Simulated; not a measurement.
The reference is TiB$_{2}$ (space group P6/mmm, No. 191; relaxed with 0.1 eV smearing).

```yaml
crystal:
  lattice:
    - [3.03238, 0.00000, 0.00000]
    - [-1.51619, 2.62612, 0.00000]
    - [0.00000, 0.00000, 3.22383]
  atoms:
    - { symbol: Ti, position: [0.00000, 0.00000, 0.00000] }
    - { symbol: B, position: [0.66667, 0.33333, 0.50000] }
    - { symbol: B, position: [0.33333, 0.66667, 0.50000] }
```

Cartesian axes are those of the cell as printed.

Calculations: PBE, PAW, 420 eV (no SOC).

Before the change:

| Quantity | Value |
|---|---|
| Pressure | 0.0 GPa |
| Band gap | zero |

One thing is altered: a pure shear with ε_xz = ε_zx = 0.0114; the atoms relax in the strained cell.

### Question
What does the calculation give for the energy relative to the base after the change?

### Answer
The energy grows by 3.6 meV/atom.

### Question
Estimate the effect on the pressure.

### Answer
The pressure (mean of the normal stresses, compression positive) goes from zero to 0.2 GPa.

### Question
Predict the new band gap.

### Answer
The band gap is still zero.

Whether these cells are dynamically stable was not tested. The final runs are not spin-polarised.
